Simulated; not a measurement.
Take TiN in the rock salt structure (space group Fm-3m, No. 225; a = 4.247 Å; relaxed with 0.1 eV smearing) as the base. Axes: x, y, z lie along the cube axes.

Structures relaxed with PBE/PAW, scalar-relativistic without spin-orbit coupling, earlier PAW set.

Base:

Simulated powder pattern, Cu Kα1, λ = 1.54056 Å (kinematic, ideal powder, no thermal factors, no anomalous dispersion; the 14 strongest lines at most, above 2 %, up to 2θ = 90°):

```csv
2θ (°),I/Imax (%),hkl
36.61,67,(111)
42.53,100,(200)
61.72,55,(220)
73.95,24,(311)
77.84,17,(222)
```

The change: strain tensor (xx, yy, zz, yz, xz, xy) = (−1.62, +1.87, +1.63, +0.05, −0.31, +0.26) %, atoms relaxed at fixed cell.

Predict the new powder pattern.


Simulated powder pattern, Cu Kα1, λ = 1.54056 Å (kinematic, ideal powder, no thermal factors, no anomalous dispersion; the 14 strongest lines at most, above 2 %, up to 2θ = 90°):

```
2θ (°)  I/Imax (%)       hkl
------  ----------  --------
36.26           49  (1 1 -1)
36.37           48  (-1 1 1)
36.40           48     (111)
36.55           48  (1 -1 1)
41.72          100     (020)
41.82           99     (002)
43.27           89     (200)
60.52           28     (022)
60.58           28  (0 2 -2)
61.49           26     (220)
61.54           26  (2 0 -2)
61.84           26  (2 -2 0)
61.95           26     (202)
76.98           12  (2 2 -2)
```

The indices refer to the base's conventional cell; one index is shown for lines that coincide. The space group is now P-1 (No. 2).

Whether these cells are dynamically stable was not tested. All final runs are without spin polarisation.
